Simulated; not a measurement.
**CdGa2Te4, response to strain**

The parent structure is CdGa2Te4 (space group I-4, No. 82; a = 6.1049 Å, c = 11.7879 Å).

Strains are applied to the cell and any free atomic positions relax.

Level of theory: PBEsol, PAW, 420 eV (spin-orbit coupling left out).

| variant | electron mass | shortest interatomic distance | largest internal atomic displacement | band gap |
|---|---|---|---|---|
| base | 0.19 mₑ along c, 0.091 mₑ across (at Γ) | 2.631 Å | – | 1.13 eV |
| isotropic strain +0.75 % | 0.17 mₑ along c, 0.092 mₑ across (at Γ) | 2.641 Å | 0.024 Å | 1.09 eV |
| isotropic strain +1.50 % | 0.16 mₑ along c, 0.093 mₑ across (at Γ) | 2.652 Å | 0.049 Å | 1.05 eV |
| isotropic strain +2.25 % | 0.14 mₑ along c, 0.094 mₑ across (at Γ) | 2.661 Å | 0.076 Å | 1.00 eV |
| isotropic strain +3.00 % | – | 2.671 Å | 0.103 Å | 0.96 eV |

Spin-orbit coupling, missing from the scalar runs, can matter with Te. Masses are band curvatures over ±0.01 Å⁻¹ around the edge. Whether these cells are dynamically stable was not tested.
